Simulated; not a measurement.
Al interstitial in beta Si3N4. Calculation: PBE, PAW (plane waves to 420 eV).

Input file:

Input:
```yaml
crystal:
  lattice:
    - [7.6637088, 0.0, 0.0]
    - [0.0, 13.27393302, 0.0]
    - [0.0, 0.0, 8.77979703]
  atoms:
    - { symbol: Si, position: [0.0275634827, 0.2055967728, 0.0870472148] }
    - { symbol: Si, position: [0.1834326587, 0.4138161214, 0.0846891098] }
    - { symbol: Si, position: [0.209272258, 0.6156803876, 0.2514967899] }
    - { symbol: Si, position: [0.2959435441, 0.8779998262, 0.0840661487] }
    - { symbol: Si, position: [0.3152598906, 0.0875334264, 0.248603925] }
    - { symbol: Si, position: [0.4725987727, 0.2971046009, 0.2506080546] }
    - { symbol: Si, position: [0.5289263321, 0.6998146867, 0.0847204664] }
    - { symbol: Si, position: [0.6821251019, 0.9140601987, 0.0834978176] }
    - { symbol: Si, position: [0.7072436256, 0.1138002515, 0.254956527] }
    - { symbol: Si, position: [0.7890188953, 0.3856752945, 0.0845484808] }
    - { symbol: Si, position: [0.8175886977, 0.5867467007, 0.2510134159] }
    - { symbol: Si, position: [0.9718795058, 0.7943665994, 0.2558706914] }
    - { symbol: N, position: [0.0012256962, 0.3353191152, 0.0831862652] }
    - { symbol: N, position: [-0.0006779567, 0.6664922633, 0.2495551682] }
    - { symbol: N, position: [0.1369826503, 0.1652389692, 0.2533076385] }
    - { symbol: N, position: [0.1749605478, 0.8505293374, 0.2526345873] }
    - { symbol: N, position: [0.1864809756, 0.485303069, 0.2503597122] }
    - { symbol: N, position: [0.2988881634, 0.0118926308, 0.0801249324] }
    - { symbol: N, position: [0.3170834843, 0.6515096519, 0.0838651868] }
    - { symbol: N, position: [0.3650911115, 0.3341387567, 0.0837595554] }
    - { symbol: N, position: [0.49856454, 0.1657428556, 0.2467465382] }
    - { symbol: N, position: [0.5027064181, 0.831505029, 0.0833085432] }
    - { symbol: N, position: [0.6342840672, 0.6652723714, 0.2506368479] }
    - { symbol: N, position: [0.6809968614, 0.3488844261, 0.2506775007] }
    - { symbol: N, position: [0.676667529, 0.9840093431, 0.2509154436] }
    - { symbol: N, position: [0.8136993396, 0.5155100923, 0.0838855585] }
    - { symbol: N, position: [0.8212841824, 0.1459135289, 0.0858771958] }
    - { symbol: N, position: [0.8680987454, 0.8358298908, 0.0832721985] }
    - { symbol: Si, position: [0.0265896857, 0.2038836619, 0.4186512825] }
    - { symbol: Si, position: [0.1815057329, 0.4126498649, 0.417168462] }
    - { symbol: Si, position: [0.208272796, 0.6160309932, 0.5837554096] }
    - { symbol: Si, position: [0.2901123227, 0.8835679559, 0.4187592686] }
    - { symbol: Si, position: [0.3180244982, 0.0880729114, 0.5815571875] }
    - { symbol: Si, position: [0.4727926075, 0.2967424203, 0.5832889961] }
    - { symbol: Si, position: [0.5273853902, 0.7021801132, 0.4180468641] }
    - { symbol: Si, position: [0.6796817386, 0.9123586393, 0.4176299684] }
    - { symbol: Si, position: [0.7087945195, 0.1147068671, 0.5824341021] }
    - { symbol: Si, position: [0.7899052932, 0.384434225, 0.4177455611] }
    - { symbol: Si, position: [0.8172705092, 0.5873535745, 0.5840784288] }
    - { symbol: Si, position: [0.9692278803, 0.7963317686, 0.5832955679] }
    - { symbol: N, position: [0.0000094308, 0.333274391, 0.4165788893] }
    - { symbol: N, position: [-0.0021249441, 0.6670725774, 0.5843415237] }
    - { symbol: N, position: [0.1335447064, 0.1638373752, 0.5840406538] }
    - { symbol: N, position: [0.1769371414, 0.8516047163, 0.5850398357] }
    - { symbol: N, position: [0.185448198, 0.4847506464, 0.5846531127] }
    - { symbol: N, position: [0.3128737693, 0.0148089631, 0.4155631845] }
    - { symbol: N, position: [0.3181004357, 0.6507170766, 0.4170040852] }
    - { symbol: N, position: [0.3651141412, 0.3339236718, 0.4167785085] }
    - { symbol: N, position: [0.4998639019, 0.1666599183, 0.5840117584] }
    - { symbol: N, position: [0.4991103339, 0.8330382051, 0.4176227144] }
    - { symbol: N, position: [0.633664832, 0.6648640108, 0.5844107564] }
    - { symbol: N, position: [0.6811984197, 0.3493232484, 0.5841560855] }
    - { symbol: N, position: [0.682007367, 0.984501858, 0.5836770754] }
    - { symbol: N, position: [0.8138057619, 0.5152385236, 0.4168906168] }
    - { symbol: N, position: [0.8195162705, 0.1481584968, 0.4168065072] }
    - { symbol: N, position: [0.8642294294, 0.8357149754, 0.41675002] }
    - { symbol: Si, position: [0.0267709786, 0.2007635053, 0.7497521249] }
    - { symbol: Si, position: [0.1827916438, 0.4127182338, 0.7498455002] }
    - { symbol: Si, position: [0.2106362817, 0.6142887676, 0.9175091967] }
    - { symbol: Si, position: [0.2861881146, 0.8850604528, 0.7481557745] }
    - { symbol: Si, position: [0.3301972824, 0.0903232821, 0.9092443184] }
    - { symbol: Si, position: [0.473537832, 0.3007590052, 0.9175076248] }
    - { symbol: Si, position: [0.5278609462, 0.7019707559, 0.7504190606] }
    - { symbol: Si, position: [0.6761254188, 0.9148531408, 0.749902239] }
    - { symbol: Si, position: [0.7094007684, 0.1172677798, 0.9118828644] }
    - { symbol: Si, position: [0.7916265193, 0.3843180668, 0.7507389374] }
    - { symbol: Si, position: [0.8177735017, 0.5860605188, 0.9170115272] }
    - { symbol: Si, position: [0.9637706604, 0.7941317133, 0.9168526248] }
    - { symbol: N, position: [0.0019162288, 0.3326635034, 0.7527435802] }
    - { symbol: N, position: [0.0005703843, 0.6647026202, 0.9178242812] }
    - { symbol: N, position: [0.126955881, 0.1537740016, 0.9182617428] }
    - { symbol: N, position: [0.1734968636, 0.8578831713, 0.9186857403] }
    - { symbol: N, position: [0.1868951698, 0.4844496555, 0.9173358597] }
    - { symbol: N, position: [0.3167768892, 0.0180938589, 0.7495716405] }
    - { symbol: N, position: [0.316671839, 0.6513291261, 0.7507468767] }
    - { symbol: N, position: [0.3653534291, 0.3340311828, 0.750096323] }
    - { symbol: N, position: [0.5041426079, 0.1702600076, 0.9189299362] }
    - { symbol: N, position: [0.4978823438, 0.8328490187, 0.7533718731] }
    - { symbol: N, position: [0.6357899943, 0.6649253098, 0.9175144888] }
    - { symbol: N, position: [0.6826148142, 0.3505750013, 0.9168681676] }
    - { symbol: N, position: [0.6764541056, 0.9882306731, 0.9191909675] }
    - { symbol: N, position: [0.8154499031, 0.5144849035, 0.7496996519] }
    - { symbol: N, position: [0.8198487596, 0.1504560848, 0.7503316964] }
    - { symbol: N, position: [0.8611785921, 0.8379980676, 0.7496771093] }
    - { symbol: Al, position: [0.0385732905, 0.0017159876, -0.0096035644] }
  host:
    repeats: [1, 1, 3]
    atoms:
      - { symbol: Si, position: [0.0280566, 0.2030488, 0.25] }
      - { symbol: Si, position: [0.1814012, 0.4125097, 0.25] }
      - { symbol: Si, position: [0.2094416, 0.6155602, 0.75] }
      - { symbol: Si, position: [0.2905584, 0.8844398, 0.25] }
      - { symbol: Si, position: [0.3185988, 0.0874903, 0.75] }
      - { symbol: Si, position: [0.4719434, 0.2969512, 0.75] }
      - { symbol: Si, position: [0.5280566, 0.7030488, 0.25] }
      - { symbol: Si, position: [0.6814012, 0.9125097, 0.25] }
      - { symbol: Si, position: [0.7094416, 0.1155602, 0.75] }
      - { symbol: Si, position: [0.7905584, 0.3844398, 0.25] }
      - { symbol: Si, position: [0.8185988, 0.5874903, 0.75] }
      - { symbol: Si, position: [0.9719434, 0.7969512, 0.75] }
      - { symbol: N, position: [0.0000181, 0.3333316, 0.25] }
      - { symbol: N, position: [-0.0000181, 0.6666684, 0.75] }
      - { symbol: N, position: [0.1341724, 0.1649851, 0.75] }
      - { symbol: N, position: [0.180421, 0.8503946, 0.75] }
      - { symbol: N, position: [0.1854118, 0.4845985, 0.75] }
      - { symbol: N, position: [0.3145882, 0.0154015, 0.25] }
      - { symbol: N, position: [0.319579, 0.6496054, 0.25] }
      - { symbol: N, position: [0.3658276, 0.3350149, 0.25] }
      - { symbol: N, position: [0.4999819, 0.1666684, 0.75] }
      - { symbol: N, position: [0.5000181, 0.8333316, 0.25] }
      - { symbol: N, position: [0.6341724, 0.6649851, 0.75] }
      - { symbol: N, position: [0.680421, 0.3503946, 0.75] }
      - { symbol: N, position: [0.6854118, 0.9845985, 0.75] }
      - { symbol: N, position: [0.8145882, 0.5154015, 0.25] }
      - { symbol: N, position: [0.819579, 0.1496054, 0.25] }
      - { symbol: N, position: [0.8658276, 0.8350149, 0.25] }
basis:
  ecutwfc: 420
  ecutrho_ratio: 4
  xc_grid: 2
kpoints:
  mp_grid: { grid: [2, 2, 2], shift: [0.5, 0.5, 0.5] }
hamiltonian:
  xc: pbe
  dispersion: none
  pseudopotentials: { kind: paw }
total_charge: 1
scf:
  n_extra_bands: 15
  occupations: { method: fermi_dirac, width: 0.01 }
relax:
  f_tol: 0.02
  max_steps: 90
checkpoint:
  write: qp1m0.run
  write_every: 1000
output:
  forces: true
  charged_corrections:
    epsilon: [4.253, 4.253, 4.336]
    static_epsilon: [8.24, 8.24, 8.191]
    defect_position: [0.0, 0.0, 0.0]
```

Log, shortened and rounded:

```
Relaxation: its limit of steps is 90 (relax.max_steps)
WARN dft: RAYON_NUM_THREADS=4 ignored (pool sized by the plan → 4); use --threads N
Pseudopotentials: kind: paw
Pseudopotential: Si, paw, valence charge 4
Pseudopotential: N, paw, valence charge 5
Pseudopotential: Al, paw, valence charge 3
Functional definition: PBE
Crystal: 85 atoms, lattice volume = 893.147 Å³
Basis set: ecut = 420 eV, 17473 PW (Γ), exchange–correlation on 108×180×120 points (8 copies of the dense FFT grid, shifted against one another)
Bands: 208, of which v1, the nominal top of the filled ones, is band 193 counted from 1 (192 counted from 0)
Symmetry: 1 space group operations
Space group: P1 (ITA 1), of the structure as read, at distance tolerance 9.6e-5 Å
k-points: 4 of 8 (time reversal used)
Initial density: superposition of atomic densities (neutral atoms scaled as one to the charged cell's electrons …
Initial wavefunctions: pseudopotential atomic-orbital guess
Eigensolver: davidson
Functional: x = pbe(κ = 0.804, μ = 0.219515), c = pbe(β = 0.066725)
SCF iter   1: F=—  HF=-41953.845812 eV  |F-HF|=—  |Δ(HF+E_count)|=         —  Δρ=6.06e-3  dr2=8.81e-1  ethr=1.77e-3  ⟨swp⟩=9.0  Hψ=4976  notcnv=0  defer=4
all-band conjugate gradients solve this SCF's bands
preconditioner: auto → Resta (q_TF=auto, 2.372 Å⁻¹)
SCF iter   2: F=—  HF=-41953.664489 eV  |F-HF|=—  |Δ(HF+E_count)|=   1.81e-1  Δρ=2.74e-3  dr2=2.19e-1  ethr=2.28e-4  ⟨swp⟩=3.0  Hψ=1297  notcnv=0  defer=39
SCF iter   3: F=—  HF=-41953.607121 eV  |F-HF|=—  |Δ(HF+E_count)|=   5.74e-2  Δρ=1.14e-3  dr2=2.50e-2  ethr=5.68e-5  ⟨swp⟩=5.0  Hψ=1292  notcnv=0  defer=39
SCF iter   4: F=—  HF=-41953.600417 eV  |F-HF|=—  |Δ(HF+E_count)|=   6.70e-3  Δρ=4.18e-4  dr2=1.77e-3  ethr=6.48e-6  ⟨swp⟩=4.0  Hψ=1569  notcnv=0  defer=41
SCF iter   5: F=—  HF=-41953.600038 eV  |F-HF|=—  |Δ(HF+E_count)|=   3.79e-4  Δρ=2.06e-4  dr2=3.80e-4  ethr=4.59e-7  ⟨swp⟩=2.0  Hψ=1495  notcnv=0  defer=41
SCF iter   6: F=—  HF=-41953.600002 eV  |F-HF|=—  |Δ(HF+E_count)|=   3.65e-5  Δρ=4.55e-5  dr2=3.13e-5  ethr=9.85e-8  ⟨swp⟩=2.0  Hψ=1552  notcnv=0  defer=41
SCF iter   7: F=-41953.600031 eV  HF=-41953.600032 eV  |F-HF|=9.91e-7  |Δ(HF+E_count)|=   2.95e-5  Δρ=2.26e-5  dr2=7.07e-6  ethr=2.59e-9  ⟨swp⟩=5.0  Hψ=3383  notcnv=0
SCF 1 converged in 7 iterations: F = -41953.600031 eV  dr2 = 7.07e-6
[...]
  atom  14  N     -0.00024222     0.00061719     0.00013920
  atom  15  N      0.00011948    -0.00062553     0.00061250
  atom  16  N      0.00016917     0.00088640     0.00017128
  atom  17  N     -0.00012836     0.00028986    -0.00009220
  atom  18  N      0.00112324    -0.00028558     0.00017044
  atom  19  N      0.00035577     0.00014225    -0.00047853
  atom  20  N      0.00050766    -0.00044218    -0.00030087
  atom  21  N     -0.00017765    -0.00027455    -0.00035885
  atom  22  N     -0.00019707     0.00029672    -0.00005188
  atom  23  N     -0.00001056     0.00066469    -0.00027596
  atom  24  N     -0.00005143    -0.00000282     0.00008422
  atom  25  N      0.00041028    -0.00016584     0.00091749
  atom  26  N     -0.00018532    -0.00049847    -0.00015677
  atom  27  N      0.00031807    -0.00015169     0.00017547
  atom  28  N     -0.00075022    -0.00037088     0.00032195
  atom  29  Si     0.00014205     0.00021999     0.00045187
  atom  30  Si     0.00018838    -0.00019202     0.00025657
  atom  31  Si     0.00083637     0.00046088     0.00018112
  atom  32  Si    -0.00057050     0.00050589    -0.00005206
  atom  33  Si     0.00019880    -0.00051485     0.00036398
  atom  34  Si     0.00023097    -0.00024443     0.00009546
  atom  35  Si    -0.00039363    -0.00037863     0.00027723
  atom  36  Si    -0.00073485    -0.00012560     0.00060988
  atom  37  Si    -0.00039913    -0.00014269    -0.00029128
  atom  38  Si     0.00038393    -0.00026168     0.00013986
  atom  39  Si    -0.00003900    -0.00027234    -0.00004493
  atom  40  Si     0.00067441    -0.00001087     0.00041962
  atom  41  N     -0.00006706    -0.00023927    -0.00010508
  atom  42  N     -0.00022208     0.00056517    -0.00012217
  atom  43  N     -0.00030893    -0.00010063    -0.00013948
  atom  44  N      0.00008326     0.00010754    -0.00039783
  atom  45  N     -0.00016802    -0.00001033     0.00003485
  atom  46  N     -0.00027089    -0.00000056    -0.00007304
  atom  47  N      0.00021173     0.00032090    -0.00009885
  atom  48  N     -0.00018727    -0.00037591     0.00007741
  atom  49  N     -0.00012540     0.00005273    -0.00024996
  atom  50  N      0.00043714     0.00050620    -0.00006360
  atom  51  N      0.00007510     0.00050435     0.00001140
  atom  52  N      0.00017969    -0.00027269    -0.00027208
  atom  53  N      0.00018112    -0.00027171    -0.00029686
  atom  54  N     -0.00014836     0.00022469     0.00021643
  atom  55  N     -0.00024693    -0.00095629    -0.00070585
  atom  56  N     -0.00013138     0.00017318    -0.00047087
  atom  57  Si    -0.00019284     0.00039633     0.00037224
  atom  58  Si     0.00041448     0.00023409    -0.00028679
  atom  59  Si    -0.00023463     0.00100797    -0.00012418
  atom  60  Si    -0.00129475     0.00128011     0.00028808
  atom  61  Si    -0.00212009    -0.00001415     0.00028843
  atom  62  Si     0.00009976    -0.00015483     0.00043604
  atom  63  Si     0.00036509    -0.00080151     0.00027915
  atom  64  Si     0.00040219     0.00028950    -0.00003648
  atom  65  Si     0.00071553    -0.00003336     0.00032766
  atom  66  Si    -0.00012215     0.00008826    -0.00031826
  atom  67  Si     0.00043020    -0.00024940     0.00008121
  atom  68  Si     0.00120687     0.00093601     0.00007854
  atom  69  N      0.00006576    -0.00051137     0.00013255
  atom  70  N      0.00021469    -0.00002252     0.00013988
  atom  71  N      0.00044145     0.00005914    -0.00027518
  atom  72  N     -0.00012878    -0.00143029    -0.00026160
  atom  73  N     -0.00011524    -0.00036652     0.00008102
  atom  74  N      0.00007138    -0.00031003    -0.00033564
  atom  75  N     -0.00015921     0.00016253     0.00042367
  atom  76  N     -0.00004119    -0.00015944     0.00008318
  atom  77  N     -0.00014412    -0.00007672     0.00022635
  atom  78  N     -0.00008672     0.00069647     0.00021492
  atom  79  N     -0.00036914     0.00036771     0.00021350
  atom  80  N     -0.00008755     0.00071450     0.00005572
  atom  81  N     -0.00012906     0.00055917     0.00015484
  atom  82  N     -0.00020708     0.00017756     0.00016364
  atom  83  N     -0.00076606     0.00032045    -0.00030158
  atom  84  N     -0.00060200    -0.00050312     0.00008842
  atom  85  Al    -0.00000955    -0.00007067    -0.00110527
  max |Σ_I F_I| component: 5.91e-5 eV/Å
--- Charged-cell corrections in eV (Makov–Payne, q = +1.000 e, ε = [8.240, 8.240, 8.191]) ---
  F (periodic)     = -41954.505324  (uncorrected; the corrections below are reported, never added to it)
  E_corr1          = +0.234215  (monopole, q²α_M/2ε̄L, of the cell on which ε is isotropic)
  F Makov-Payne    = -41954.271109  (F + E_corr1; no measured alignment; for a localised charge, not one spread in a band: unchecked)
  no potential alignment in this run, which stands beside a crystal …
--- Band table (eV) ---
--- Relaxed structure (11 steps of the walk, 9 accepted, 0 SCFs on fresh bases) ---
  F+E_penalty+E_count = -41954.50532358 eV   max|allowed force component| = 2.119e-3 eV/Å
  atoms:
    - { symbol: Si, position: [0.030282, 0.206531, 0.085968] }
    - { symbol: Si, position: [0.181646, 0.413528, 0.085398] }
    - { symbol: Si, position: [0.208631, 0.615616, 0.251828] }
    - { symbol: Si, position: [0.292385, 0.881602, 0.085911] }
    - { symbol: Si, position: [0.318270, 0.087398, 0.251651] }
    - { symbol: Si, position: [0.471736, 0.297027, 0.251638] }
    - { symbol: Si, position: [0.527718, 0.700873, 0.085095] }
    - { symbol: Si, position: [0.676662, 0.911882, 0.085557] }
    - { symbol: Si, position: [0.709593, 0.115573, 0.251585] }
    - { symbol: Si, position: [0.789348, 0.384827, 0.085379] }
    - { symbol: Si, position: [0.818040, 0.587224, 0.251888] }
    - { symbol: Si, position: [0.970962, 0.796752, 0.251821] }
    - { symbol: N, position: [-0.000466, 0.334937, 0.085106] }
    - { symbol: N, position: [-0.001016, 0.666961, 0.250812] }
    - { symbol: N, position: [0.134307, 0.164976, 0.250985] }
    - { symbol: N, position: [0.179223, 0.850656, 0.251155] }
    - { symbol: N, position: [0.184747, 0.484958, 0.252027] }
    - { symbol: N, position: [0.313502, 0.014486, 0.083053] }
    - { symbol: N, position: [0.318764, 0.649211, 0.084912] }
    - { symbol: N, position: [0.365458, 0.335768, 0.085538] }
    - { symbol: N, position: [0.499964, 0.166192, 0.250012] }
    - { symbol: N, position: [0.499887, 0.831467, 0.085037] }
    - { symbol: N, position: [0.633975, 0.664929, 0.251863] }
    - { symbol: N, position: [0.680618, 0.349391, 0.251647] }
    - { symbol: N, position: [0.684681, 0.984477, 0.250699] }
    - { symbol: N, position: [0.812775, 0.515204, 0.085507] }
    - { symbol: N, position: [0.821507, 0.149921, 0.083746] }
    - { symbol: N, position: [0.864911, 0.835384, 0.082845] }
    - { symbol: Si, position: [0.028170, 0.203115, 0.418088] }
    - { symbol: Si, position: [0.181149, 0.412467, 0.418087] }
    - { symbol: Si, position: [0.208619, 0.615618, 0.584345] }
    - { symbol: Si, position: [0.289852, 0.884361, 0.418089] }
    - { symbol: Si, position: [0.318267, 0.087395, 0.584520] }
    - { symbol: Si, position: [0.471741, 0.297019, 0.584534] }
    - { symbol: Si, position: [0.527231, 0.702955, 0.418086] }
    - { symbol: Si, position: [0.680582, 0.912523, 0.418083] }
    - { symbol: Si, position: [0.709606, 0.115559, 0.584597] }
    - { symbol: Si, position: [0.790529, 0.384138, 0.418086] }
    - { symbol: Si, position: [0.818041, 0.587227, 0.584284] }
    - { symbol: Si, position: [0.970970, 0.796766, 0.584353] }
    - { symbol: N, position: [2.65031e-05, 0.332979, 0.418082] }
    - { symbol: N, position: [-0.001020, 0.666968, 0.585355] }
    - { symbol: N, position: [0.134319, 0.164975, 0.585173] }
    - { symbol: N, position: [0.179229, 0.850662, 0.585013] }
    - { symbol: N, position: [0.184732, 0.484956, 0.584149] }
    - { symbol: N, position: [0.313755, 0.015319, 0.418079] }
    - { symbol: N, position: [0.318278, 0.650545, 0.418087] }
    - { symbol: N, position: [0.365195, 0.334376, 0.418086] }
    - { symbol: N, position: [0.499975, 0.166186, 0.586165] }
    - { symbol: N, position: [0.499252, 0.833559, 0.418076] }
    - { symbol: N, position: [0.633978, 0.664937, 0.584312] }
    - { symbol: N, position: [0.680621, 0.349387, 0.584524] }
    - { symbol: N, position: [0.684671, 0.984471, 0.585458] }
    - { symbol: N, position: [0.814625, 0.515052, 0.418085] }
    - { symbol: N, position: [0.820155, 0.148764, 0.418089] }
    - { symbol: N, position: [0.865309, 0.835612, 0.418082] }
    - { symbol: Si, position: [0.030276, 0.206479, 0.750214] }
    - { symbol: Si, position: [0.181632, 0.413512, 0.750772] }
    - { symbol: Si, position: [0.210514, 0.614315, 0.918080] }
    - { symbol: Si, position: [0.292351, 0.881634, 0.750270] }
    - { symbol: Si, position: [0.325984, 0.089296, 0.918062] }
    - { symbol: Si, position: [0.470858, 0.300346, 0.918082] }
    - { symbol: Si, position: [0.527712, 0.700895, 0.751072] }
    - { symbol: Si, position: [0.676707, 0.911889, 0.750621] }
    - { symbol: Si, position: [0.706077, 0.118983, 0.918069] }
    - { symbol: Si, position: [0.789368, 0.384813, 0.750790] }
    - { symbol: Si, position: [0.816404, 0.585352, 0.918078] }
    - { symbol: Si, position: [0.969062, 0.790611, 0.918061] }
    - { symbol: N, position: [-0.000460, 0.334904, 0.751070] }
    - { symbol: N, position: [-0.000711, 0.663181, 0.918077] }
    - { symbol: N, position: [0.140618, 0.169996, 0.918103] }
    - { symbol: N, position: [0.182433, 0.844691, 0.918097] }
    - { symbol: N, position: [0.186441, 0.484176, 0.918080] }
    - { symbol: N, position: [0.313479, 0.014497, 0.753112] }
    - { symbol: N, position: [0.318768, 0.649215, 0.751255] }
    - { symbol: N, position: [0.365463, 0.335766, 0.750630] }
    - { symbol: N, position: [0.500536, 0.169869, 0.918080] }
    - { symbol: N, position: [0.499877, 0.831489, 0.751144] }
    - { symbol: N, position: [0.634242, 0.664436, 0.918079] }
    - { symbol: N, position: [0.680617, 0.350811, 0.918084] }
    - { symbol: N, position: [0.671401, 0.985850, 0.918095] }
    - { symbol: N, position: [0.812791, 0.515194, 0.750657] }
    - { symbol: N, position: [0.821543, 0.149870, 0.752428] }
    - { symbol: N, position: [0.864936, 0.835406, 0.753318] }
    - { symbol: Al, position: [0.002417, -0.001093, -0.081072] }
```
